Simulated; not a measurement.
A structure of hcp Ru (1 0 0) on silicon (0 0 1) (film strained to the substrate, atoms pre-relaxed with a learned potential, Si and Ru partly mixed at the interfaces) off equilibrium:

```yaml
crystal:
  lattice:
    - [5.47000, 0.00000, -0.07310]
    - [2.73500, 8.20500, 0.07351]
    - [-1.98549, 2.89127, 24.93608]
  atoms:
    - { symbol: Si, position: [0.86695, 0.02715, 0.07084] }
    - { symbol: Si, position: [0.22348, 0.44282, 0.07753] }
    - { symbol: Si, position: [0.48277, 0.73402, 0.04561] }
    - { symbol: Si, position: [0.95325, 0.24982, 0.02599] }
    - { symbol: Si, position: [0.23894, 0.52349, 0.97667] }
    - { symbol: Si, position: [0.62143, 0.95207, 0.99472] }
    - { symbol: Si, position: [0.41329, 0.99871, 0.17772] }
    - { symbol: Si, position: [0.74752, 0.34080, 0.17444] }
    - { symbol: Si, position: [0.07190, 0.66661, 0.17630] }
    - { symbol: Si, position: [0.55804, 0.18257, 0.12644] }
    - { symbol: Si, position: [0.83772, 0.53977, 0.11429] }
    - { symbol: Si, position: [0.23761, 0.84270, 0.12468] }
    - { symbol: Si, position: [0.97879, 0.95814, 0.28595] }
    - { symbol: Si, position: [0.31597, 0.29068, 0.28589] }
    - { symbol: Si, position: [0.64631, 0.62208, 0.28603] }
    - { symbol: Si, position: [0.11137, 0.14827, 0.23102] }
    - { symbol: Si, position: [0.44427, 0.47895, 0.23024] }
    - { symbol: Si, position: [0.77943, 0.81136, 0.23191] }
    - { symbol: Si, position: [0.54061, 0.91281, 0.39427] }
    - { symbol: Si, position: [0.88749, 0.24684, 0.39627] }
    - { symbol: Si, position: [0.21660, 0.57652, 0.39634] }
    - { symbol: Si, position: [0.68142, 0.10256, 0.34109] }
    - { symbol: Si, position: [0.01705, 0.43425, 0.34077] }
    - { symbol: Si, position: [0.34350, 0.76651, 0.34026] }
    - { symbol: Si, position: [0.09733, 0.86149, 0.49952] }
    - { symbol: Si, position: [0.50099, 0.17693, 0.50056] }
    - { symbol: Si, position: [0.75983, 0.54380, 0.51061] }
    - { symbol: Si, position: [0.24779, 0.05165, 0.45057] }
    - { symbol: Si, position: [0.59531, 0.39139, 0.45233] }
    - { symbol: Si, position: [0.89687, 0.71730, 0.44839] }
    - { symbol: Si, position: [0.69147, 0.95751, 0.66616] }
    - { symbol: Si, position: [0.98031, 0.18203, 0.59459] }
    - { symbol: Si, position: [0.32817, 0.41887, 0.64728] }
    - { symbol: Si, position: [0.85755, 0.93006, 0.57273] }
    - { symbol: Si, position: [0.23409, 0.42738, 0.54262] }
    - { symbol: Si, position: [0.61934, 0.74458, 0.60325] }
    - { symbol: Ru, position: [0.21638, 0.91720, 0.63782] }
    - { symbol: Ru, position: [0.42727, 0.15684, 0.58800] }
    - { symbol: Ru, position: [0.25562, 0.66631, 0.57652] }
    - { symbol: Ru, position: [0.89572, 0.46184, 0.60426] }
    - { symbol: Ru, position: [0.75365, 0.21406, 0.66959] }
    - { symbol: Ru, position: [0.27203, 0.16353, 0.68785] }
    - { symbol: Ru, position: [0.99690, 0.67034, 0.67391] }
    - { symbol: Ru, position: [0.52628, 0.61252, 0.68294] }
    - { symbol: Ru, position: [0.07216, 0.89148, 0.73626] }
    - { symbol: Ru, position: [0.56332, 0.85582, 0.74308] }
    - { symbol: Ru, position: [0.39448, 0.38868, 0.74558] }
    - { symbol: Ru, position: [0.91392, 0.38962, 0.73135] }
    - { symbol: Ru, position: [0.76567, 0.11452, 0.77928] }
    - { symbol: Ru, position: [0.27415, 0.11067, 0.79149] }
    - { symbol: Ru, position: [0.99142, 0.62036, 0.78257] }
    - { symbol: Ru, position: [0.51304, 0.59901, 0.79607] }
    - { symbol: Ru, position: [0.72687, 0.86579, 0.83977] }
    - { symbol: Ru, position: [0.22166, 0.85841, 0.84179] }
    - { symbol: Ru, position: [0.93529, 0.33268, 0.83399] }
    - { symbol: Ru, position: [0.46748, 0.30112, 0.84887] }
    - { symbol: Ru, position: [0.43019, 0.04604, 0.90321] }
    - { symbol: Ru, position: [0.92310, 0.07501, 0.89203] }
    - { symbol: Ru, position: [0.73263, 0.56755, 0.89197] }
    - { symbol: Ru, position: [0.21623, 0.56749, 0.87821] }
    - { symbol: Ru, position: [0.41697, 0.74245, 0.94815] }
    - { symbol: Ru, position: [0.90736, 0.78883, 0.94071] }
    - { symbol: Ru, position: [0.62636, 0.32820, 0.94800] }
    - { symbol: Ru, position: [0.12003, 0.30658, 0.93752] }
    - { symbol: Ru, position: [0.15184, 0.00497, 0.99340] }
    - { symbol: Ru, position: [0.42641, 0.21857, 0.03376] }
    - { symbol: Ru, position: [0.05505, 0.74556, 0.04887] }
    - { symbol: Ru, position: [0.83182, 0.52964, 0.01288] }
```

Computed with PBE (plane waves to 420 eV, PAW). Scalar-relativistic, without spin–orbit coupling; the runs are not spin-polarised. Its k-point mesh 5×3×1, Fermi–Dirac width 0.05 eV.

Task: What forces act on the atoms (eV/Å, in the order given), and what is the pressure?

Result: 
| atom | Fx | Fy | Fz |
|---|---|---|---|
| Si1 | -0.608 | 0.028 | -0.083 |
| Si2 | 0.584 | 0.073 | 0.599 |
| Si3 | 0.198 | -0.291 | 0.345 |
| Si4 | 0.166 | 0.416 | -0.119 |
| Si5 | 0.304 | -0.146 | 0.620 |
| Si6 | 0.078 | 0.313 | 0.232 |
| Si7 | 0.139 | 0.024 | 0.176 |
| Si8 | -0.081 | -0.086 | 0.232 |
| Si9 | -0.276 | -0.209 | -0.364 |
| Si10 | -0.248 | 0.197 | 0.133 |
| Si11 | -0.055 | 0.331 | 0.353 |
| Si12 | -0.121 | -0.204 | 0.309 |
| Si13 | -0.023 | 0.058 | -0.065 |
| Si14 | 0.120 | -0.066 | -0.044 |
| Si15 | -0.050 | 0.009 | 0.003 |
| Si16 | -0.135 | 0.008 | 0.026 |
| Si17 | 0.040 | -0.171 | 0.007 |
| Si18 | -0.067 | 0.063 | 0.148 |
| Si19 | -0.012 | -0.117 | -0.309 |
| Si20 | 0.019 | 0.047 | -0.164 |
| Si21 | 0.022 | -0.096 | 0.027 |
| Si22 | -0.070 | -0.017 | 0.130 |
| Si23 | -0.038 | -0.126 | -0.063 |
| Si24 | -0.016 | 0.088 | -0.040 |
| Si25 | 0.172 | 0.169 | -0.516 |
| Si26 | 0.088 | -0.099 | -0.567 |
| Si27 | -0.412 | 0.160 | -0.242 |
| Si28 | 0.072 | -0.086 | -0.123 |
| Si29 | -0.168 | -0.091 | -0.224 |
| Si30 | -0.269 | 0.108 | 0.018 |
| Si31 | 0.091 | -0.171 | -0.083 |
| Si32 | -0.032 | 0.171 | -0.404 |
| Si33 | 0.175 | -0.179 | -0.669 |
| Si34 | -0.453 | 0.083 | -0.491 |
| Si35 | 0.057 | -0.071 | -0.337 |
| Si36 | 0.232 | 0.393 | -0.620 |
| Ru37 | -0.385 | -0.007 | 0.758 |
| Ru38 | 0.506 | -1.008 | 0.509 |
| Ru39 | 0.203 | -0.159 | 0.478 |
| Ru40 | -0.193 | -0.199 | 0.010 |
| Ru41 | -0.455 | 0.029 | 0.861 |
| Ru42 | -0.491 | 0.365 | 0.604 |
| Ru43 | 0.167 | 0.520 | 0.668 |
| Ru44 | -0.406 | -0.250 | 0.530 |
| Ru45 | 0.544 | -0.542 | 0.048 |
| Ru46 | 0.116 | 0.569 | -0.205 |
| Ru47 | -0.533 | 0.096 | -0.129 |
| Ru48 | 1.116 | -0.090 | 0.689 |
| Ru49 | 0.515 | 0.426 | 0.475 |
| Ru50 | 1.151 | 0.007 | -0.218 |
| Ru51 | -0.197 | -0.026 | -0.473 |
| Ru52 | 0.340 | -0.033 | -0.169 |
| Ru53 | -0.012 | 0.422 | 0.210 |
| Ru54 | 0.208 | 0.424 | 0.429 |
| Ru55 | -0.419 | 0.511 | -0.624 |
| Ru56 | 0.551 | -0.670 | -0.418 |
| Ru57 | -0.367 | -0.868 | -0.163 |
| Ru58 | -1.209 | 0.006 | -0.123 |
| Ru59 | 0.523 | 0.342 | 0.352 |
| Ru60 | 0.494 | 0.138 | 0.529 |
| Ru61 | -0.458 | -0.673 | -0.557 |
| Ru62 | -0.634 | 0.196 | -0.499 |
| Ru63 | -0.800 | -0.165 | -0.204 |
| Ru64 | -0.296 | 0.364 | -0.477 |
| Ru65 | 0.484 | 0.051 | -0.155 |
| Ru66 | 0.678 | -0.636 | -0.826 |
| Ru67 | -0.462 | 0.233 | 0.702 |
| Ru68 | 0.294 | 0.116 | -0.442 |

Pressure: 0.22 GPa.
